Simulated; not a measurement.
A periodic cell of ZrC (rock salt) whose third vector is tilted, so that it holds one planar fault; atoms relaxed along the normal.

```
CELL_PARAMETERS angstrom
      3.32965     0.00000     0.00000
      0.00000     3.32965     0.00000
      0.27747     0.00000    14.12651
ATOMIC_POSITIONS crystal
  Zr 0.92370 0.00000 0.91558
  C  0.99300 0.00000 0.08399
  Zr 0.49296 0.50000 0.08442
  C  0.42367 0.50000 0.91601
  Zr 0.97913 0.00000 0.25041
  C  0.96527 0.00000 0.41676
  Zr 0.46527 0.50000 0.41675
  C  0.47915 0.50000 0.25024
  Zr 0.95140 0.00000 0.58325
  C  0.93752 0.00000 0.74976
  Zr 0.43753 0.50000 0.74959
  C  0.45140 0.50000 0.58324
```

k-points: Γ-centred 12×12×3 mesh; occupations: Fermi-Dirac, 0.10 eV; spin polarisation not allowed. Spin-orbit coupling is left out.

**Question.** By how much is the crystal slipped, and what fault energy does PBE run with an electronic-structure code give against the unslipped cell?

**Answer.** On the {100} plane the upper crystal moved by 1/12 of 1/2<110>, a shift of (0.28, 0.00) Å; the fault energy is 263 mJ/m² at the held height of the stack.
